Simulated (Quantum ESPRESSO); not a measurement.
Input and output of a self-consistent single point for PNO (P1, 6 atoms in the cell) (Quantum ESPRESSO).

Level of theory: LDA (PZ), GBRV 1.5 ultrasoft (LDA) pseudopotentials (plane waves; Quantum ESPRESSO).

The change in words: atoms moved at random, each by a small fraction of a bond length. The input also writes the same lattice with other axes and another origin, so most of the difference between the two lists of coordinates is not displacement. Reference geometry:
```
PNO
1.0
    2.22378     2.38856     3.50218
   -2.22378     2.38856     3.50218
   -2.22378    -2.38856     3.50218
P N O
2 2 2
Direct
  0.86083   0.25000   0.61083
  0.63917   0.75000   0.88917
  0.60796   0.14204   0.75000
  0.89204   0.35796   0.25000
  0.25000   0.87712   0.87288
  0.75000   0.62288   0.62712
```

Reference input (self-consistent single point, DFT, LDA (PZ), plane waves, GBRV 1.5 ultrasoft (LDA) pseudopotentials): ecutwfc = 40 Ry; ecutrho = 200 Ry; occupations = fixed; potentials = {P: p_lda_v1.5.uspp.F.UPF, N: n_lda_v1.2.uspp.F.UPF, O: o_lda_v1.2.uspp.F.UPF}; K_POINTS = automatic 5 5 5 0 0 0; nbnd = 22; conv_thr = 1e-08 Ry; mixing_beta = 0.3. This run's input differs from it in these lines:

```diff
@@ -9,6 +9,3 @@
 &system
-   ibrav = 11
-   celldm(1) = 8.40468922
-   celldm(2) = 1.0740988900
-   celldm(3) = 1.5748757187
+   ibrav = 0
    nat = 6
@@ -28,9 +25,13 @@
 O     15.9990  o_lda_v1.2.uspp.F.UPF
+CELL_PARAMETERS angstrom
+  -2.22378500     2.38856500     3.50218500
+   2.22378500    -2.38856500     3.50218500
+   2.22378500     2.38856500    -3.50218500
 ATOMIC_POSITIONS angstrom
-P    -2.22378500   -1.19428250    2.52738683
-P     0.00000000   -1.19428250    4.47698317
-N    -0.63173284    0.00000000    5.25327750
-N    -1.59205216    0.00000000    1.75109250
-O    -1.11189250   -1.78129623    3.50218500
-O    -1.11189250   -2.99583377    0.00000000
+P     2.22425199    1.22238636    2.54074416
+P    -0.03065488    1.18925935    4.45995205
+N     0.61486543   -0.06363854    5.21032320
+N     1.63115297   -0.02310459    1.81548017
+O     1.11822584    1.84816172    3.44453203
+O     1.11351142    2.99262831    0.03989689
 K_POINTS automatic
```

Output (repeated stretches shortened):

```
     Self-consistent Calculation

     iteration #  1     ecut=    40.00 Ry     beta= 0.30

     total energy              =    -136.04795638 Ry
     estimated scf accuracy    <       1.69035820 Ry

     iteration #  2     ecut=    40.00 Ry     beta= 0.30

     total energy              =    -136.20510491 Ry
     estimated scf accuracy    <       0.13412255 Ry

     iteration #  3     ecut=    40.00 Ry     beta= 0.30

     total energy              =    -136.22919850 Ry
     estimated scf accuracy    <       0.01997585 Ry

   [... 5 blocks of this kind left out ...]

     iteration #  9     ecut=    40.00 Ry     beta= 0.30

     total energy              =    -136.23054911 Ry
     estimated scf accuracy    <       0.00000009 Ry

     iteration # 10     ecut=    40.00 Ry     beta= 0.30
     End of self-consistent calculation

     highest occupied, lowest unoccupied level (ev):     4.3085    9.2673

!    total energy              =    -136.23054914 Ry
     estimated scf accuracy    <          7.5E-09 Ry

     convergence has been achieved in  10 iterations

     Forces acting on atoms (cartesian axes, Ry/au):

     atom    1 type  1   force =    -0.01268713   -0.06936611    0.00731720
     atom    2 type  1   force =     0.09147164    0.01585766    0.05577749
     atom    3 type  2   force =     0.03464559    0.10445272   -0.06314313
     atom    4 type  2   force =    -0.00842427   -0.02544124   -0.01979297
     atom    5 type  3   force =    -0.05808479   -0.02050995    0.06271204
     atom    6 type  3   force =    -0.04692104   -0.00499308   -0.04287062

     Total force =     0.213905     Total SCF correction =     0.000144

          total   stress  (Ry/bohr**3)                   (kbar)     P=       16.68
   0.00018186   0.00025171   0.00013255           26.75       37.03       19.50
   0.00025171   0.00002334   0.00013669           37.03        3.43       20.11
   0.00013255   0.00013669   0.00013490           19.50       20.11       19.84

   JOB DONE.
```

The run converged in 10 iterations. Against the reference run the free energy goes up by 39.1 meV/atom, the pressure goes from 0.68 to 1.67 GPa, the largest force goes from 0.144 to 3.262 eV/Å and the gap on the mesh goes from 5.135 to 4.959 eV.

The starting cell comes from a database of computed structures (which also holds hypothetical and non-ambient phases and stackings), without a prior relaxation at this level. For this run, on top of that: atoms moved at random. Forces in this geometry exceed 1 eV/Å.

Cost on one core of a shared machine: roughly 80 s.
